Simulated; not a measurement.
## PBE against r2SCAN: BeO, biaxial strain −4.06 %, plane normal [001], relaxed out of plane

Consider BeO in the wurtzite structure (space group P6_3mc, No. 186; a = 2.712 Å, c = 4.405 Å). Axes: x lies along a and z along c of the hexagonal cell.

(Cell as relaxed with PBE.)

Levels (PAW): PBE (420 eV, scalar-relativistic without spin-orbit coupling); r2SCAN (500 eV, without spin-orbit coupling).

Each level relaxes its own structure.

```json
[
 {"base": "volume per atom", "PBE": "7.01 Å³", "r2SCAN": "6.85 Å³"},
 {"base": "lattice parameter a", "PBE": "2.712 Å", "r2SCAN": "2.690 Å"},
 {"base": "band gap", "PBE": "7.45 eV", "r2SCAN": "8.55 eV"}
]
```

Modification: biaxial strain −4.06 %, plane normal [001], relaxed out of plane (Cartesian); in-plane vectors clamped, the third vector and the atoms free.

```json
[
 {"quantity": "valence-band top at Γ (three highest levels, from the VBM)", "PBE": "0.00, 0.00, -0.40 eV", "r2SCAN": "0.00, 0.00, -0.42 eV"},
 {"quantity": "electron mass", "PBE": "0.45 mₑ out of plane, 0.76 mₑ in plane (at Γ)", "r2SCAN": "0.45 mₑ out of plane, 0.77 mₑ in plane (at Γ)"},
 {"quantity": "gap character", "PBE": "direct at Γ", "r2SCAN": "direct at Γ"},
 {"quantity": "out-of-plane strain", "PBE": "+1.39 %", "r2SCAN": "+1.35 %"}
]
```

PBE's out-of-plane strain lies 0.04 % above r2SCAN's; the two agree on the gap character. Neither level is exact; r2SCAN is the comparison here, not a measurement.

Masses are band curvatures over ±0.01 Å⁻¹ around the edge. Whether these cells are dynamically stable was not tested.
